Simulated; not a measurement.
Take BeSe in the zinc blende structure (space group F-43m, No. 216; a = 5.178 Å) as the base.

(Cell as relaxed with PBE.)

Levels (PAW, earlier PAW set): PBE (420 eV, without spin-orbit coupling); PBEsol (420 eV, scalar-relativistic without spin-orbit coupling).

Each level relaxes its own structure.

| base | PBE | PBEsol |
|---|---|---|
| volume per atom | 17.35 Å³ | 16.86 Å³ |
| lattice parameter a | 5.178 Å | 5.129 Å |
| band gap | 2.67 eV | 2.47 eV |

Perturbation: every lattice vector is shortened by 0.91 %; the atoms relax in the strained cell.

| quantity | PBE | PBEsol |
|---|---|---|
| shift of the gap caused by the change | -0.06 eV | -0.06 eV |
| electron mass | 0.88 mₑ along k, 0.27 mₑ across (at X) | 0.83 mₑ along k, 0.26 mₑ across (at X) |
| band gap | 2.62 eV | 2.40 eV |

PBE's band gap lies 0.212 eV above PBEsol's; the two agree on the shift of the gap caused by the change. Neither level is exact; PBEsol is the comparison here, not a measurement.

Effective masses come from finite differences of ±0.01 Å⁻¹. Along k means along the line from Γ to the band edge. No phonon test of stability was made.
